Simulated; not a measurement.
The number of O neighbours of Mg in a series of structures.

Cell A: MgO (rock salt, Fm-3m), 4 atoms in the cell, a perfect crystal on lattice vectors that match the other cells', k-point mesh 2×4×18 on the run's own vectors.

Cell B: a periodic cell of MgO (rock salt, Fm-3m) with two planar defects parallel to (210), composition Mg80O80, 40.5 Å² in cross-section and 40.1 Å long, its in-plane vectors held at the host's; spin state with PBE: run without spin, k-point mesh 2×4×1.
```
CELL_PARAMETERS angstrom
      9.51128     0.00000     0.00000
      0.00000     4.25357     0.00000
      0.00000     0.00000    40.07610
ATOMIC_POSITIONS crystal
  Mg 0.69895 0.00000 0.02708
  Mg 0.52241 0.50000 0.00088
  O  0.51820 0.00000 0.00089
  O  0.70266 0.50000 0.02602
  Mg 0.90000 0.50000 0.04524
  O  0.90046 0.00000 0.04559
  Mg 0.02241 0.00000 0.00088
  Mg 0.10118 0.00000 0.07220
  Mg 0.19895 0.50000 0.02708
  O  0.20266 0.00000 0.02602
  O  0.01820 0.50000 0.00089
  O  0.09966 0.50000 0.07247
  Mg 0.40000 0.00000 0.04524
  Mg 0.49938 0.00000 0.11903
  Mg 0.30090 0.50000 0.09568
  Mg 0.60118 0.50000 0.07220
  O  0.30117 0.00000 0.09550
  O  0.59966 0.00000 0.07247
  O  0.40046 0.50000 0.04559
  O  0.49961 0.50000 0.11900
  Mg 0.80090 0.00000 0.09568
  Mg 0.90001 0.00000 0.16672
  Mg 0.70037 0.50000 0.14294
  O  0.70015 0.00000 0.14301
  O  0.80117 0.50000 0.09550
  O  0.90015 0.50000 0.16670
  Mg 0.99938 0.50000 0.11903
  O  0.99961 0.00000 0.11900
  Mg 0.20037 0.00000 0.14294
  Mg 0.30002 0.00000 0.21414
  Mg 0.10002 0.50000 0.19037
  Mg 0.40001 0.50000 0.16672
  O  0.09999 0.00000 0.19036
  O  0.40015 0.00000 0.16670
  O  0.20015 0.50000 0.14301
  O  0.29999 0.50000 0.21416
  Mg 0.60002 0.00000 0.19037
  Mg 0.69998 0.00000 0.26164
  Mg 0.49998 0.50000 0.23787
  Mg 0.80002 0.50000 0.21414
  O  0.50001 0.00000 0.23785
  O  0.79999 0.00000 0.21416
  O  0.59999 0.50000 0.19036
  O  0.70001 0.50000 0.26164
  Mg 0.89999 0.50000 0.28529
  O  0.89985 0.00000 0.28531
  Mg 0.99998 0.00000 0.23787
  Mg 0.09963 0.00000 0.30906
  Mg 0.19998 0.50000 0.26164
  O  0.20001 0.00000 0.26164
  O  0.00001 0.50000 0.23785
  O  0.09985 0.50000 0.30900
  Mg 0.39999 0.00000 0.28529
  Mg 0.49910 0.00000 0.35633
  Mg 0.30062 0.50000 0.33298
  Mg 0.59963 0.50000 0.30906
  O  0.30039 0.00000 0.33301
  O  0.59985 0.00000 0.30900
  O  0.39985 0.50000 0.28531
  O  0.49883 0.50000 0.35650
  Mg 0.80062 0.00000 0.33298
  Mg 0.90000 0.00000 0.40677
  Mg 0.69882 0.50000 0.37981
  O  0.70034 0.00000 0.37954
  O  0.80039 0.50000 0.33301
  O  0.89954 0.50000 0.40642
  Mg 0.99910 0.50000 0.35633
  O  0.99883 0.00000 0.35650
  Mg 0.19882 0.00000 0.37981
  Mg 0.27759 0.00000 0.45113
  Mg 0.10105 0.50000 0.42493
  Mg 0.40000 0.50000 0.40677
  O  0.09734 0.00000 0.42599
  O  0.39954 0.00000 0.40642
  O  0.20034 0.50000 0.37954
  O  0.28180 0.50000 0.45111
  Mg 0.60105 0.00000 0.42493
  Mg 0.77759 0.50000 0.45113
  O  0.78180 0.00000 0.45111
  O  0.59734 0.50000 0.42599
  Mg 0.69895 0.50000 0.92493
  Mg 0.52241 0.00000 0.95113
  O  0.51820 0.50000 0.95111
  O  0.70266 0.00000 0.92599
  Mg 0.90000 0.00000 0.90677
  O  0.90046 0.50000 0.90642
  Mg 0.02241 0.50000 0.95113
  Mg 0.10118 0.50000 0.87981
  Mg 0.19895 0.00000 0.92493
  O  0.20266 0.50000 0.92599
  O  0.01820 0.00000 0.95111
  O  0.09966 0.00000 0.87954
  Mg 0.40000 0.50000 0.90677
  Mg 0.49938 0.50000 0.83298
  Mg 0.30090 0.00000 0.85633
  Mg 0.60118 0.00000 0.87981
  O  0.30117 0.50000 0.85650
  O  0.59966 0.50000 0.87954
  O  0.40046 0.00000 0.90642
  O  0.49961 0.00000 0.83301
  Mg 0.80090 0.50000 0.85633
  Mg 0.90001 0.50000 0.78529
  Mg 0.70037 0.00000 0.80906
  O  0.70015 0.50000 0.80900
  O  0.80117 0.00000 0.85650
  O  0.90015 0.00000 0.78531
  Mg 0.99938 0.00000 0.83298
  O  0.99961 0.50000 0.83301
  Mg 0.20037 0.50000 0.80906
  Mg 0.30002 0.50000 0.73787
  Mg 0.10002 0.00000 0.76164
  Mg 0.40001 0.00000 0.78529
  O  0.09999 0.50000 0.76164
  O  0.40015 0.50000 0.78531
  O  0.20015 0.00000 0.80900
  O  0.29999 0.00000 0.73785
  Mg 0.60002 0.50000 0.76164
  Mg 0.69998 0.50000 0.69037
  Mg 0.49998 0.00000 0.71414
  Mg 0.80002 0.00000 0.73787
  O  0.50001 0.50000 0.71416
  O  0.79999 0.50000 0.73785
  O  0.59999 0.00000 0.76164
  O  0.70001 0.00000 0.69036
  Mg 0.89999 0.00000 0.66672
  O  0.89985 0.50000 0.66670
  Mg 0.99998 0.50000 0.71414
  Mg 0.09963 0.50000 0.64294
  Mg 0.19998 0.00000 0.69037
  O  0.20001 0.50000 0.69036
  O  0.00001 0.00000 0.71416
  O  0.09985 0.00000 0.64301
  Mg 0.39999 0.50000 0.66672
  Mg 0.49910 0.50000 0.59568
  Mg 0.30062 0.00000 0.61903
  Mg 0.59963 0.00000 0.64294
  O  0.30039 0.50000 0.61900
  O  0.59985 0.50000 0.64301
  O  0.39985 0.00000 0.66670
  O  0.49883 0.00000 0.59550
  Mg 0.80062 0.50000 0.61903
  Mg 0.90000 0.50000 0.54524
  Mg 0.69882 0.00000 0.57220
  O  0.70034 0.50000 0.57247
  O  0.80039 0.00000 0.61900
  O  0.89954 0.00000 0.54559
  Mg 0.99910 0.00000 0.59568
  O  0.99883 0.50000 0.59550
  Mg 0.19882 0.50000 0.57220
  Mg 0.27759 0.50000 0.50088
  Mg 0.10105 0.00000 0.52708
  Mg 0.40000 0.00000 0.54524
  O  0.09734 0.50000 0.52602
  O  0.39954 0.50000 0.54559
  O  0.20034 0.00000 0.57247
  O  0.28180 0.00000 0.50089
  Mg 0.60105 0.50000 0.52708
  Mg 0.77759 0.00000 0.50088
  O  0.78180 0.50000 0.50089
  O  0.59734 0.00000 0.52602
```

Plane-wave PAW calculations with the program, its default PAW set. Each column's cells are at rest at that level; cells on a host keep its relaxed lattice. The structures are the rest points that the relaxations reached, not proven lowest. Larger cells are relaxed from a start prepared with the learned potential CHGNet, on a coarser mesh till forces fall under 0.03 eV/Å, which some starts already meet. The meshes named are those of the closing points. Atoms count as bonded under 1.18 times the sum of their covalent radii (1.35 for H and a metal); two metal atoms count in their first shell alone, and not where both have two or more other neighbours. Mixed cases give the mean and the count of atoms with each number.

Values:

| system | PBE |
|---|---|
| A | 6 |
| B | 5.80 (16 with 5, 64 with 6) |

With PBE the value of A exceeds that of B by 0.2.
